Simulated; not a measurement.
Start from PtS$_{2}$ in the CdI2 type structure (space group P-3m1, No. 164; a = 3.5595 Å, c = 4.3823 Å; relaxed with 0.1 eV smearing; at this level the layers are pulled together, with c far shorter than in real, layered PtS$_{2}$).

Level of theory: PBEsol-D3(BJ), no spin-orbit coupling.

For the base:

The pressure is 0.0 GPa and the band gap is zero.

The change: the cell is scaled by 0.9757 in all directions, atoms relaxed at fixed cell.

**Question.** What happens to the pressure?

**Answer.** The pressure (mean of the normal stresses, compression positive) goes from zero to 9.3 GPa.

**Question.** What does the calculation give for the energy relative to the base after the change?

**Answer.** The energy goes up by 31 meV/atom.

**Question.** What happens to the largest internal atomic displacement?

**Answer.** The largest internal atomic displacement comes out as 0.058 Å.

**Question.** How does this affect the band gap?

**Answer.** The band gap stays zero.

The cells carry an imposed strain or load. Whether these cells are dynamically stable was not tested. All final runs are without spin polarisation. Real PtS2 is a semiconductor with a wider spacing between its layers. The zero gap here belongs to the collapsed cell that this level of theory gives, and is not a property of the material.
